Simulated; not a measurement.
Starting geometry of a relaxation of a model of amorphous Mo₁₆Si₃₂, as a machine-learned potential (CHGNet) left it. It is a model cell: composition and starting density were chosen by hand, and all elements were melted together.

```
MoSi2
1.0
    8.90910     0.00000     0.00000
    0.00000     8.90910     0.00000
    0.00000     0.00000     8.90910
Mo Si
16 32
Direct
  0.95692   0.57770   0.62183
  0.27208   0.43472   0.45928
  0.05562   0.25687   0.96148
  0.46595   0.73502   0.78698
  0.47028   0.10444   0.43722
  0.01892   0.87676   0.55057
  0.96873   0.23692   0.50288
  0.82468   0.06241   0.80528
  0.22012   0.18939   0.22264
  0.34605   0.02960   0.91789
  0.76270   0.57253   0.92359
  0.57167   0.31091   0.81232
  0.60904   0.87062   0.25315
  0.21381   0.51319   0.14234
  0.07534   0.93006   0.04024
  0.71973   0.21795   0.29467
  0.35093   0.19359   0.67884
  0.77562   0.28534   0.01679
  0.98221   0.03071   0.30209
  0.91510   0.79332   0.82162
  0.66617   0.57583   0.64863
  0.75722   0.02865   0.51162
  0.80513   0.46510   0.40732
  0.84675   0.34213   0.74791
  0.42741   0.64182   0.28626
  0.20080   0.07978   0.48473
  0.27377   0.70843   0.55273
  0.96808   0.67764   0.11459
  0.66259   0.85158   0.95511
  0.33862   0.30723   0.98404
  0.36500   0.48616   0.71845
  0.07527   0.63761   0.36833
  0.52130   0.83225   0.52335
  0.12934   0.35953   0.69680
  0.81054   0.02438   0.09371
  0.31246   0.75211   0.03105
  0.48772   0.52930   0.00129
  0.71361   0.61549   0.20265
  0.55633   0.36513   0.51771
  0.97915   0.34180   0.22969
  0.50117   0.11383   0.13693
  0.18560   0.81363   0.78866
  0.31353   0.92732   0.23159
  0.05271   0.53263   0.89641
  0.10449   0.06941   0.75562
  0.56231   0.01257   0.72738
  0.45599   0.35710   0.25254
  0.78487   0.74916   0.44923
```

These are PBE, scalar-relativistic without spin-orbit coupling (plane waves to 420 eV, PAW) values and carry that method's errors. Sampling: one k-point at (1/4, 1/4, 1/4); Fermi-Dirac width 0.1 eV; no spin polarisation. One k-point is coarse where levels lie close to the Fermi energy, as here: forces can move by some tenths of an eV/Å on a denser mesh. The cell may change its volume and shape.

Bonds are counted up to Mo-Mo 3.60 Å, Mo-Si 2.96 Å, Si-Si 2.74 Å.

Question: What does the relaxation do?

Answer: The energy falls by 56 meV/atom in 22 steps, and the largest force component goes from 1.11 to 0.025 eV/Å. The run converged. The volume changes by +0.9 %, to 713.7 Å³ (the energy change holds a step of up to some meV/atom where a fresh plane-wave basis is taken at the new cell). Stress components of up to 0.0 GPa stay. Mean coordination at one set of cut-offs (metal atoms count anions alone where O, N, F or Cl are present): Mo 12.25 to 11.81, Si 7.62 to 7.41.

Question: How do the atoms move (Å, apart from the cell's own change and a common shift)?

Answer: 
```
atom     dx     dy     dz
----  -----  -----  -----
Si44  -0.49  -0.34   0.22
Si38  -0.55  -0.22   0.00
Si31   0.48   0.04  -0.30
Si39   0.34  -0.28   0.27
Si25  -0.36   0.33   0.06
Si41   0.38   0.19  -0.25
Si26   0.20  -0.43  -0.08
Mo12  -0.03  -0.32   0.28
Si37  -0.16   0.03  -0.39
Si28  -0.40   0.04   0.04
Si21   0.01   0.37  -0.17
Si43   0.22   0.20  -0.28
Si48   0.21   0.10  -0.32
Mo14  -0.31   0.24   0.00
Si24  -0.33  -0.06  -0.16
Si33  -0.23   0.24  -0.14
Mo3    0.24  -0.19   0.16
Si47  -0.07   0.27   0.12
Mo7    0.26  -0.12   0.04
Mo5   -0.03   0.19  -0.21
Mo2   -0.17  -0.12   0.17
Mo16   0.16  -0.18   0.12
Mo11  -0.24  -0.04  -0.04
Mo15   0.04  -0.23   0.08
Si22   0.23  -0.02   0.10
Mo1   -0.16  -0.18   0.01
Mo4   -0.05   0.16  -0.15
Si35   0.11  -0.16   0.09
Si30  -0.04   0.12   0.18
Mo8    0.18  -0.01   0.13
Si34  -0.02   0.05   0.21
Si19   0.16  -0.11   0.02
Si17   0.14   0.06  -0.12
Si18   0.18   0.01   0.06
Si36   0.00  -0.01  -0.19
Mo10  -0.06   0.16  -0.02
Mo9    0.03   0.08   0.15
Si32  -0.12  -0.01   0.12
Si42   0.06   0.15  -0.01
Si46   0.15  -0.01   0.05
Si45   0.06   0.12  -0.07
Si23  -0.11  -0.07   0.01
Si20   0.02  -0.10   0.08
Mo6    0.04   0.00   0.11
Si40   0.08   0.00   0.08
Mo13  -0.02   0.09  -0.06
Si29  -0.03  -0.06   0.01
Si27  -0.03   0.03  -0.04
```
